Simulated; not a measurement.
Start of a relaxation of (Zn,Cd)Se alloy cell Cd3ZnSe4 (zinc blende start), prepared with a machine-learned potential:

```xyz
16
Lattice="0.0000 6.0971 6.0971 6.0978 0.0010 6.0961 6.0978 6.0961 0.0010" Properties=species:S:1:pos:R:3 pbc="T T T"
Zn    -0.0025     0.0000     0.0000
Cd     3.0450     3.0749     0.0273
Cd     3.0450     0.0273     3.0749
Zn     6.0953     3.0486     3.0486
Cd     0.0310     3.0486     3.0486
Cd     3.0450     6.0698     3.0222
Cd     3.0450     3.0222     6.0698
Cd     6.1288     6.0971     6.0971
Se     1.4429     1.4389     1.4389
Se     4.7215     4.5723     1.5248
Se     4.7215     1.5248     4.5723
Se     7.5407     4.4875     4.4875
Se     1.4429     4.6582     4.6582
Se     4.5677     7.6209     4.5733
Se     4.5677     4.5733     7.6209
Se     7.5407     7.7067     7.7067
```

Method: PBE (plane waves to 420 eV, PAW). Spin–orbit coupling is left out. Its k-point mesh 4×4×4, Fermi–Dirac width 0.01 eV.

Held fixed: nothing of the cell; free forces relaxed under 0.03 eV/Å.

**Question.** What does it relax into, and how much energy is released?

**Answer.** The energy falls by 0.017 eV, and the end has space group Amm2, which the start had and the run cannot lower.

```xyz
16
Lattice="0.0000 6.0819 6.0819 6.0902 0.0058 6.0761 6.0902 6.0761 0.0058" Properties=species:S:1:pos:R:3 pbc="T T T"
Zn     0.0037     0.0000     0.0000
Cd     3.0453     3.0548     0.0196
Cd     3.0453     0.0196     3.0548
Zn     6.0939     3.0410     3.0410
Cd     0.0145     3.0410     3.0410
Cd     3.0453     6.0623     3.0272
Cd     3.0453     3.0272     6.0623
Cd     6.1047     6.0819     6.0819
Se     1.4483     1.4496     1.4496
Se     4.7029     4.5585     1.5234
Se     4.7029     1.5234     4.5585
Se     7.5385     4.4905     4.4905
Se     1.4483     4.6324     4.6324
Se     4.5624     7.5995     4.5644
Se     4.5624     4.5644     7.5995
Se     7.5385     7.6733     7.6733
```
